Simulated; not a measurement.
**K: pressure series**

Take K in the bcc (W type) structure (space group Im-3m, No. 229; a = 5.279 Å) as the base.

Cell and atoms are relaxed at each pressure.

Levels (PAW, earlier PAW set): PBE (420 eV, no spin-orbit coupling); r2SCAN (500 eV, no SOC).

The base cell above is that of PBE; each level relaxes its own structures.

```json
[
 {"case": "pressure 0.3 GPa", "volume per atom, PBE": "68.58 Å³", "volume per atom, r2SCAN": "70.97 Å³"},
 {"case": "pressure 0.7 GPa", "volume per atom, PBE": "63.62 Å³", "volume per atom, r2SCAN": "65.66 Å³"},
 {"case": "pressure 1.5 GPa", "volume per atom, PBE": "57.02 Å³", "volume per atom, r2SCAN": "58.65 Å³"},
 {"case": "pressure 3 GPa", "volume per atom, PBE": "49.60 Å³", "volume per atom, r2SCAN": "50.83 Å³"},
 {"case": "pressure 5 GPa", "volume per atom, PBE": "43.65 Å³", "volume per atom, r2SCAN": "44.64 Å³"},
 {"case": "pressure 7.5 GPa", "volume per atom, PBE": "38.89 Å³", "volume per atom, r2SCAN": "39.76 Å³"},
 {"case": "pressure 10 GPa", "volume per atom, PBE": "35.54 Å³", "volume per atom, r2SCAN": "36.31 Å³"}
]
```

PBE lies below r2SCAN in every row, by 0.76 Å³ to 2.39 Å³. They put the cases in the same order.

Load acts through the strain it causes; cell and atoms are relaxed under it. No phonon test of stability was made. No other phases were tried under pressure.
